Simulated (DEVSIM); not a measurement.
Device: TiN/SiON/p-InP capacitor, at 300 K.

Layer 1 from the left is SiON, thickness (nm) 6.30. Layer 2 from the left is InP, thickness (nm) 590, Na (cm⁻³) 1.1e18.

Metal gate on the left, work function 4.7 eV. Fixed charge at the semiconductor interface -5.8e10 cm⁻² (in units of +e); no interface traps.

The device is made up for the run: typed textbook-type constants, with dimensions and the other settings drawn at random. Values at 300 K.

SiON: gap (eV) 7, affinity (eV) 1.4, permittivity 5.5. InP: gap (eV) 1.344, affinity (eV) 4.38, permittivity 12.5, Nc (cm⁻³) 5.7e17, Nv (cm⁻³) 1.1e19.

DEVSIM, 1D Poisson equation in equilibrium, Boltzmann statistics, complete ionisation; no quantum confinement or tunnelling. Metal contacts follow the ideal Schottky-Mott rule: no Fermi-level pinning, no interface dipoles.

What does the simulation give for the flat-band voltage?

flat-band voltage -0.95 V.
